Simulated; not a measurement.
Consider the surface energy of the Mo(110) slab, the mean of its two faces. Reaction: 8 Mo (bcc) → cell A.

Cell A: a slab of Mo (bcc, Im-3m) cut along (110), 8 atoms, oblique cell of 3.16 × 2.74 Å (7.1 Å²), symmetry Cmme within 0.02 Å, 15.5 Å thick under 16 Å of vacuum, in-plane vectors held at the crystal's; planes from bottom to top: Mo × 8; all atoms within 0.5 Å of the crystal's sites, in a cell too small to show a reconstruction; spin state with PBE: run without spin, k-point mesh 18×21×1.
```
Mo
1.0
    3.16112     0.00000     0.00000
    1.58056     2.23525     0.00000
    0.00000     0.00000    31.64672
Mo
8
Direct
  0.50000   0.00000   0.25559
  0.00000   0.00000   0.32298
  0.50000   0.00000   0.39401
  0.00000   0.00000   0.46467
  0.50000   0.00000   0.53533
  0.00000   0.00000   0.60599
  0.50000   0.00000   0.67702
  0.00000   0.00000   0.74441
```

Reference: Mo (bcc, Im-3m), 1 atom in the cell, the relaxed perfect crystal repeated, atoms not moved again; spin state with PBE: run without spin, k-point mesh 18×21×21 on the run's own vectors.

Computed with an electronic-structure code (plane waves, PAW), its PAW set soft_1, cutoff 420 eV, 500 eV for r2SCAN. The structures are at rest with PBE, within the held lattices; other levels are single points on them. Neutral cells; Fermi-Dirac smearing of at most 0.10 eV in the solids, energies taken to zero width. The lattices are those relaxed with PBE, so at other levels the solids can be strained, which adds to the spread. A dispersion term (D3(BJ), or D4 for r2SCAN) was computed beside these levels and is taken off wherever the name lacks it. Nuclei at rest; no vibrational terms. Cells are local rest points, mostly with their start's symmetry. Values are for these cell sizes.

Q: Give the value at the level PBE.

A: 2.82 J/m², for 8 Mo (bcc) → cell A.

Q: List the value at the remaining levels and say how far they part.

A: 
| Method | value (J/m²) | less PBE |
|---|---|---|
| PBE+D3(BJ) | 3.65 | 0.83 |
| r2SCAN+D4 | 3.27 | 0.45 |

The levels shown span 0.83 J/m², from PBE (2.82) to PBE+D3(BJ) (3.65).

The program is a quantum-chemistry and plane-wave code.
